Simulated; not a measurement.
# What biaxial strain +3.12 %, plane normal [001], relaxed out of plane does to Ge2Sb2Te5

The reference is Ge₂Sb₂Te₅ in the Petrov stacking, with Ge rather than Sb in the cation layers next to the van der Waals gap (space group P-3m1, No. 164; a = 4.213 Å, c = 17.689 Å). Axes: x lies along a and z along c of the hexagonal cell.

One thing is altered: biaxial strain +3.12 %, plane normal [001], relaxed out of plane (Cartesian); in-plane vectors clamped, the third vector and the atoms free.

Level of theory: r2SCAN+rVV10, no spin-orbit coupling. k-mesh 13×13×3 (Γ-centred); smearing 0.05 eV (Fermi–Dirac).

| quantity | base | changed | shift |
|---|---|---|---|
| space group | P-3m1 (No. 164) | P-3m1 (No. 164) | – |
| pressure (mean of the normal stresses, compression positive) | 0.0 GPa | -1.5 GPa | -1.5 GPa |
| band gap | zero | zero | – |
| out-of-plane strain (rough) | – | -3.39 % | – |
| mean in-plane stress (compression positive) (rough) | – | -2.3 GPa | – |

Without a gap, meshes like the base's 13×13×3 leave anisotropic stresses uncertain by several tenths of a GPa, and small strain energies with them. Spin-orbit coupling, missing from the scalar runs, can matter with Sb and Te. Whether these cells are dynamically stable was not tested. The final runs are not spin-polarised. A zero or small gap of Ge2Sb2Te5 can come from the functional or from the stacking: the Kooi–De Hosson order, with Sb next to the van der Waals gap, is usually computed to be lower in energy and was not run here.
